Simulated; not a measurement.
Subject: the energy of the planar defects of cell A: its excess over the perfect crystal divided by two times its cross-section, so a mean of the two. Reaction: 40 TiN (rock salt) → cell A.

Cell A: a periodic cell of TiN (rock salt, Fm-3m) with two planar defects parallel to (310), composition Ti40N40, 28.5 Å² in cross-section and 29.2 Å long, its in-plane vectors held at the host's; metallic (partly filled levels) with PBE; spin state with PBE: run without spin, k-point mesh 5×3×1.
```xyz
80
Lattice="4.2470 0.0000 0.0000 0.0000 6.7151 0.0000 0.0000 0.0000 29.2457" Properties=species:S:1:pos:R:3 pbc="T T T"
Ti     0.3538     3.2317     2.3250
Ti     0.3535     4.6373     6.1472
N      0.3537     3.9674     4.1671
Ti     2.4777     5.0752     1.5571
Ti     2.4769     1.3696     2.9739
Ti     2.4771     6.6302     5.5072
Ti     2.4770     2.6118     6.8243
N      2.4773     5.2426    28.8090
N      2.4769     5.9958     3.4400
N      2.4769     1.9432     4.8479
Ti     2.4771     3.9680     4.2252
N      2.4768     3.2106     2.0765
N      2.4770     4.6445     6.1982
Ti     0.3538     5.1056    28.7838
Ti     0.3535     6.0803     3.4075
Ti     0.3534     1.9258     4.8989
N      0.3541     5.2037     1.5343
N      0.3537     1.2715     2.8184
N      0.3535     6.6418     5.5014
N      0.3535     2.6325     6.8826
Ti     0.3535     3.3118     8.8883
Ti     0.3535     4.5619    12.7363
N      0.3534     3.9849    10.8643
Ti     2.4770     5.3183     8.1837
Ti     2.4771     1.2888     9.5665
Ti     2.4769     6.5691    12.3085
Ti     2.4773     2.7015    13.3862
N      2.4770     0.6113     7.5318
N      2.4770     6.0001    10.2113
N      2.4773     1.9604    11.5451
Ti     2.4770     4.0021    10.8144
N      2.4770     3.2944     8.8291
N      2.4772     4.6597    12.8929
Ti     0.3534     0.6074     7.5251
Ti     0.3535     6.0180    10.2036
Ti     0.3536     1.9558    11.4900
N      0.3535     5.3137     8.1829
N      0.3535     1.2827     9.5116
N      0.3534     6.6478    12.2722
N      0.3534     2.7214    13.6288
Ti     0.3540     2.7373    16.9479
Ti     0.3543     1.3317    20.7700
N      0.3541     2.0017    18.7900
Ti     2.4772     0.8938    16.1800
Ti     2.4779     4.5994    17.5968
Ti     2.4778     6.0539    20.1300
Ti     2.4779     3.3572    21.4472
N      2.4776     0.7264    14.1862
N      2.4780    -0.0268    18.0629
N      2.4780     4.0258    19.4708
Ti     2.4777     2.0010    18.8480
N      2.4780     2.7584    16.6993
N      2.4779     1.3245    20.8210
Ti     0.3541     0.8635    14.1610
Ti     0.3544    -0.1113    18.0304
Ti     0.3544     4.0432    19.5217
N      0.3537     0.7653    16.1572
N      0.3542     4.6975    17.4412
N      0.3543     6.0424    20.1242
N      0.3544     3.3365    21.5055
Ti     0.3543     2.6572    23.5111
Ti     0.3544     1.4071    27.3591
N      0.3544     1.9841    25.4871
Ti     2.4779     0.6507    22.8065
Ti     2.4778     4.6803    24.1893
Ti     2.4780     6.1151    26.9313
Ti     2.4776     3.2675    28.0090
N      2.4779     5.3577    22.1547
N      2.4778    -0.0310    24.8342
N      2.4776     4.0086    26.1680
Ti     2.4779     1.9669    25.4373
N      2.4778     2.6746    23.4520
N      2.4776     1.3094    27.5158
Ti     0.3544     5.3617    22.1480
Ti     0.3543    -0.0490    24.8264
Ti     0.3542     4.0133    26.1129
N      0.3544     0.6553    22.8057
N      0.3543     4.6863    24.1344
N      0.3545     6.0363    26.8950
N      0.3545     3.2476    28.2517
```

Reference: TiN (rock salt, Fm-3m), 2 atoms in the cell, the relaxed perfect crystal repeated, atoms not moved again; metallic (partly filled levels) with PBE; spin state with PBE: run without spin, k-point mesh 5×3×32 on the run's own vectors.

All numbers come from an electronic-structure code, plane waves with PAW, the program's default PAW set, cutoff 420 eV, 500 eV for r2SCAN. The structures are at rest with PBE, within the held lattices; other levels are single points on them. Neutral cells; Fermi-Dirac smearing of at most 0.05 eV in the solids, energies taken to zero width. The lattices are those relaxed with PBE, so at other levels the solids can be strained, which adds to the spread. Larger cells are relaxed from a start prepared with the learned potential CHGNet, on a coarser mesh till forces fall under 0.03 eV/Å, which some starts already meet. A dispersion term (D3(BJ), or D4 for r2SCAN) was computed beside these levels and is taken off wherever the name lacks it. The PAW files were made for PBE and serve at the other functionals too. Space groups of crystals are read within 0.01 Å. Nuclei at rest; no vibrational terms. The structures are the rest points that the relaxations reached, not proven lowest. Values are for these cell sizes. The meshes may leave some tens of mJ/m² unsettled. Cell A has symmetry Pmc2₁ within 0.02 Å and got no random move, so less symmetric positions, which may lie lower, weren't tried. Values are rounded to 10 mJ/m².

Q: Predict the value from r2SCAN.

A: 2030 mJ/m², for 40 TiN (rock salt) → cell A.

Q: How does the value move with the functional?

A: 
| Functional | value (mJ/m²) | less r2SCAN |
|---|---|---|
| PBE | 1760 | -270 |

The levels shown span 270 mJ/m², from PBE (1760) to r2SCAN (2030).
